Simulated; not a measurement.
The parent structure is WC (space group P-6m2, No. 187).

```
WC
1.0
    2.89847     0.00000     0.00000
   -1.44924     2.51015     0.00000
    0.00000     0.00000     2.82774
W C
1 1
Direct
  0.00000   0.00000   0.00000
  0.66667   0.33333   0.50000
```

Calculations: PBEsol (plane waves to 420 eV, PAW, spin-orbit coupling left out).

One change was made to it. Results:

| quantity | base | after |
|---|---|---|
| c/a ratio | 0.976 | 1.130 |
| lattice parameter a | 2.898 Å | 3.106 Å |

Problem. Name the change that was made.
A) C → Ir
B) W → Ta
C) C → Si
D) C → Pb

Solution. C, C → Si. For comparison, the lattice parameter a in the other runs: C → Ir gives 3.883 Å; C → Pb gives 3.178 Å; W → Ta gives 3.023 Å.

No phonon test of stability was made. As relaxed here, WSi and PbW are hypothetical phases, not in the database extracts checked. For IrW and TaC in this form, whether it has been made was not checked. The final runs are not spin-polarised. An odd electron count without spin: IrW and TaC. IrW and PbW changed shape or symmetry markedly on relaxing and may have left the parent's structure type.

The program is an electronic-structure code.
